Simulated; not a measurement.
**Unnamed-code run on NiN (P6_3mc, 4 atoms in the cell): self-consistent single point**

Method: PBEsol, PAW files made with PBE (plane waves; the unnamed code).

Input:

Unnamed-code input:
```yaml
# NiN
crystal:
  lattice:
    - [3.033470, 0.000000, 0.000000]
    - [-1.516735, 2.627062, 0.000000]
    - [0.000000, 0.000000, 5.070460]
  atoms:
    - { symbol: Ni, position_ang: [-0.000002, 1.751376, 1.891535] }
    - { symbol: Ni, position_ang: [1.516737, 0.875686, 4.426765] }
    - { symbol: N, position_ang: [-0.000002, 1.751376, 0.009938] }
    - { symbol: N, position_ang: [1.516737, 0.875686, 2.545168] }
kpoints:
  mp_grid: { grid: [16, 16, 9] }
hamiltonian:
  xc: pbesol
  pseudopotentials: { paw: { folder: ./paw }, kind: paw }
scf:
  occupations: { method: fermi_dirac, width: 0.1 }
output:
  forces: true
  eigenvalues: true
  stress: true
```

Log, with long lists cut:

```
WARN the atoms were moved onto the symmetric positions of the space group found under crystal.symmetry.tolerance 1.0e-5 (fractional …
WARN basis.ecutwfc = 420 eV, the default
WARN dft: RAYON_NUM_THREADS=1 ignored (pool sized by the plan → 1); use --threads N
Pseudopotentials: kind: paw
Pseudopotential: Ni, paw, valence charge 18
Pseudopotential: N, paw, valence charge 5
Crystal: 4 atoms, lattice volume = 40.407 Å³
Basis set: ecut = 420 eV, 785 PW (Γ), exchange–correlation on 48×48×72 points (8 copies of the dense FFT grid, shifted against one another)
Bands: 28, of which v1, the nominal top of the filled ones, is band 23 counted from 1 (22 counted from 0)
Symmetry: 12 space group operations
Space group: P63mc (ITA 186), of the structure as read, at distance tolerance 3.4e-5 Å
k-points: 150 of 2304 (time reversal used)
PAW frozen core: Ni, regenerated for the run's functional, and the local potential with it
PAW frozen core: N, regenerated for the run's functional, and the local potential with it
Initial density: superposition of atomic densities (chi_scale 0.1, normalization cell, long waves kept (reshape's long-wave potential 0.00 eV rms))
Initial wavefunctions: pseudopotential atomic-orbital guess
Eigensolver: davidson
Functional: x = pbesol(κ = 0.804, μ = 0.12345679012345678), c = pbesol(β = 0.046)
SCF iter   1: F=—  HF=-12366.548975 eV  |F-HF|=—  |Δ(HF+E_count)|=         —  Δρ=1.48e-1  dr2=6.95e0  ethr=3.10e-3  ⟨swp⟩=4.1  Hψ=14229  notcnv=0
all-band conjugate gradients solve this SCF's bands
preconditioner: auto → Kerker (q_TF=auto, 2.788 Å⁻¹)
SCF iter   2: F=—  HF=-12365.685629 eV  |F-HF|=—  |Δ(HF+E_count)|=   8.63e-1  Δρ=5.24e-2  dr2=1.08e0  ethr=3.10e-3  ⟨swp⟩=2.3  Hψ=7913  notcnv=0
SCF iter   3: F=—  HF=-12365.484358 eV  |F-HF|=—  |Δ(HF+E_count)|=   2.01e-1  Δρ=1.89e-2  dr2=1.70e-1  ethr=2.34e-3  ⟨swp⟩=2.0  Hψ=4825  notcnv=0
SCF iter   4: F=—  HF=-12365.463270 eV  |F-HF|=—  |Δ(HF+E_count)|=   2.11e-2  Δρ=8.39e-3  dr2=1.92e-2  ethr=3.69e-4  ⟨swp⟩=2.0  Hψ=5866  notcnv=0
SCF iter   5: F=—  HF=-12365.465050 eV  |F-HF|=—  |Δ(HF+E_count)|=   1.78e-3  Δρ=1.33e-3  dr2=7.21e-4  ethr=4.18e-5  ⟨swp⟩=1.7  Hψ=5947  notcnv=0
SCF iter   6: F=—  HF=-12365.465269 eV  |F-HF|=—  |Δ(HF+E_count)|=   2.19e-4  Δρ=5.10e-4  dr2=1.04e-4  ethr=1.57e-6  ⟨swp⟩=2.0  Hψ=7477  notcnv=0
SCF iter   7: F=—  HF=-12365.465302 eV  |F-HF|=—  |Δ(HF+E_count)|=   3.27e-5  Δρ=2.19e-4  dr2=7.04e-6  ethr=2.25e-7  ⟨swp⟩=2.1  Hψ=6164  notcnv=0
SCF iter   8: F=—  HF=-12365.465339 eV  |F-HF|=—  |Δ(HF+E_count)|=   3.72e-5  Δρ=5.98e-5  dr2=1.28e-6  ethr=1.53e-8  ⟨swp⟩=2.1  Hψ=7383  notcnv=0
SCF iter   9: F=-12365.465339 eV  HF=-12365.465339 eV  |F-HF|=3.66e-9  |Δ(HF+E_count)|=   5.49e-7  Δρ=1.74e-5  dr2=8.29e-8  ethr=2.17e-10  ⟨swp⟩=3.2  Hψ=16803  notcnv=0
SCF 1 converged in 9 iterations: F = -12365.465339 eV  dr2 = 8.29e-8
SCF converged after 9 iterations
Free energy (F): -12365.465339 eV
Harris-Foulkes:  -12365.465339 eV  (|F-HF|=3.66e-9)
Internal energy: -12365.366844 eV  (E = F + TS)
E sigma→0 (E₀):  -12365.416092 eV
Entropy (-TS):   -0.098496 eV (-24.624 meV/atom)
Fermi energy:    12.508424 eV
--- Per-component energies (eV) ---
  E_band       = -764.142870
  E_kinetic    = 922.081533
  E_local      = -7131.679691  (includes V_loc(G=0)·N_el)
  E_nonlocal   = -159.851168
  E_hartree    = 3629.659890
  E_xc         = -338.626979
  E_vxc        = -436.072512  (∫ρ·V_xc dr)
  E_paw        = -3481.184087  (= ΣΔE_a)
  E_vpaw       = -1217.933420  (= ΣTr[D̂ρ^β])
  E_aug_tail   = 0.003223  (compensation charges beyond the density's cutoff)
  E_ewald      = -5806.220340
  E_core_change = 0.450776  (= ΣΔE_core)
  E_smearing   = -0.098496  (= −TS)
  E_closure    = 0.000000  (closes the sum)
  Σ components = -12365.465339   (vs F -12365.465339, Δ=0.00e0)
--- Forces (eV/Å), atoms counted from 1 ---
  atom   1  Ni     0.00000000    -0.00000000    -0.02803380
  atom   2  Ni     0.00000000     0.00000000    -0.02803380
  atom   3  N      0.00000000     0.00000000     0.02804018
  atom   4  N      0.00000000    -0.00000000     0.02804018
  max |Σ_I F_I| component: 1.28e-5 eV/Å
--- Stress (GPa, compression-positive) ---
       -8.427986      -0.000000       0.000000
        0.000000      -8.427986       0.000000
        0.000000       0.000000      -6.866457
  P = ⅓ Tr σ = -7.9075 GPa (-79.075 kbar)
  The stress holds the Pulay correction. Without it, at fixed plane waves, as pw.x and ABINIT print it: P = -8.2365 GPa
--- Band table (eV; the first three rows and the last of 150) ---
  k-point 0: bands = ["-91.4050", "-91.4033", "-51.9455", "-51.9455", "-51.9422", "-51.9422", "-51.9185", "-51.8968", "-4.0808", "-2.5612", "5.6601", "6.9903", "7.1037", "7.1037", "7.4451", "7.4451", "9.9129", "9.9129", "10.3762", "10.3762", [...]
  k-point 1: bands = ["-91.4049", "-91.4033", "-51.9454", "-51.9454", "-51.9423", "-51.9423", "-51.9178", "-51.8975", "-4.0412", "-2.6150", "5.6867", "6.9365", "7.1101", "7.1101", "7.4300", "7.4300", "9.9314", "9.9314", "10.3686", "10.3686", [...]
  k-point 2: bands = ["-91.4048", "-91.4035", "-51.9451", "-51.9451", "-51.9425", "-51.9425", "-51.9159", "-51.8994", "-3.9257", "-2.7665", "5.7689", "6.7871", "7.1292", "7.1292", "7.3886", "7.3886", "9.9836", "9.9836", "10.3437", "10.3437", [...]
  k-point 149: bands = ["-91.4025", "-91.4025", "-51.9598", "-51.9598", "-51.9562", "-51.9554", "-51.9048", "-51.9045", "-2.1397", "-2.1186", "6.3240", "6.3253", "6.7247", "6.7639", "8.2011", "8.2061", "9.7112", "9.7728", "10.6475", "10.6915", [...]
```

The run converged in 9 iterations.

The starting cell comes from a database of computed structures (which also holds hypothetical and non-ambient phases and stackings), without a prior relaxation at this level. Spin polarisation is off, so a magnetic state, if there is one, cannot be reached. With a pressure of about -8 GPa the cell is away from its equilibrium volume at this level. The unnamed code's pressure includes its estimate of the finite-basis (Pulay) stress.
